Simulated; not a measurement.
## Convergence study of shifted k-point meshes for CsVN2 (R3m, 8 atoms in the cell)

```
CsVN2
1.0
    0.00000     4.19280     4.19280
    4.19280     0.00000     4.19280
    4.19280     4.19280     0.00000
Cs V N
2 2 4
Direct
  0.25344   0.25344   0.25344
  0.00000   0.00000   0.00000
  0.75000   0.75000   0.75000
  0.50000   0.50000   0.50000
  0.62500   0.62500   0.62500
  0.12500   0.62500   0.62500
  0.62500   0.62500   0.12500
  0.62500   0.12500   0.62500
```

Computed with PBEsol, default PAW files made with PBE (plane waves).

Base settings: basis.ecutwfc = 30.9 Ry; kpoints.mp_grid.grid = 5 5 5; hamiltonian.xc = pbesol; hamiltonian.pseudopotentials = {kind: paw} (the program's default PAW files); scf.occupations.method = fixed.

In this ladder: kpoints.mp_grid.shift = 0.5 0.5 0.5.

Shifted meshes do not hold Γ, so a gap read on them misses any band edge there.

Only quantities that move along the ladder and can be compared are tabulated.

The count of work is k-points × plane waves × bands × iterations; it is no time. Core times come from one kind of shared machine, to one figure; runs under 30 s give none.

The starting cell comes from a database of computed structures (which also holds hypothetical and non-ambient phases and stackings), without a prior relaxation at this level. Its lattice was rescaled by up to half a per cent. One atom was moved a little off its site on purpose. In the base run, with a pressure of about -4 GPa the cell is away from its equilibrium volume at this level. The program's pressure includes its estimate of the finite-basis (Pulay) stress.

Steps (kpoints.mp_grid.grid): 1 1 1; 2 2 2; 3 3 3; 4 4 4; 5 5 5; 6 6 6; 7 7 7; 8 8 8; 9 9 9; 10 10 10; 11 11 11; 12 12 12; 13 13 13; 15 15 15.

Q: What is the coarsest kpoints.mp_grid.grid that holds the pressure within 0.05 GPa of the last step, with all finer ones?

A: 2 2 2, at 0.0058 of the last step's count of work; the step before is off by 0.37 GPa.

| kpoints.mp_grid.grid | free energy less the last step's (meV/atom) | pressure (GPa) | largest difference of a force vector from the last step's (eV/Å) | gap on the mesh (eV) | count of work / last | core time / last (rough) |
|---|---|---|---|---|---|---|
| 1 1 1 | 101.44 | -3.57 | 0.904 | 0.128 | 0.0032 | – |
| 2 2 2 | 6.50 | -3.93 | 0.044 | 0.724 | 0.0058 | – |
| 3 3 3 | 0.77 | -3.94 | 0.037 | 0.741 | 0.017 | – |
| 4 4 4 | 0.14 | -3.94 | 0.020 | 0.715 | 0.029 | – |
| 5 5 5 | 0.04 | -3.94 | 0.010 | 0.678 | 0.055 | – |
| 6 6 6 | 0.01 | -3.94 | 0.005 | 0.650 | 0.081 | – |
| 7 7 7 | 0.01 | -3.94 | 0.002 | 0.625 | 0.13 | – |
| 8 8 8 | 0.00 | -3.94 | 0.001 | 0.607 | 0.17 | 0.2 |
| 9 9 9 | 0.00 | -3.94 | 0.001 | 0.592 | 0.25 | 0.2 |
| 10 10 10 | 0.00 | -3.94 | 0.000 | 0.581 | 0.32 | 0.3 |
| 11 11 11 | 0.00 | -3.94 | 0.000 | 0.572 | 0.38 | 0.4 |
| 12 12 12 | 0.00 | -3.94 | 0.000 | 0.565 | 0.53 | 0.5 |
| 13 13 13 | 0.00 | -3.94 | 0.000 | 0.558 | 0.60 | 0.6 |
| 15 15 15 | 0.00 | -3.94 | 0.000 | 0.549 | 1.0 | 1 |

From 3 3 3 on, the gap on the mesh falls steadily, and it is still falling at the last step: the lowest conduction band has its edge at Γ, which these meshes only approach.

Keys are those of the program.
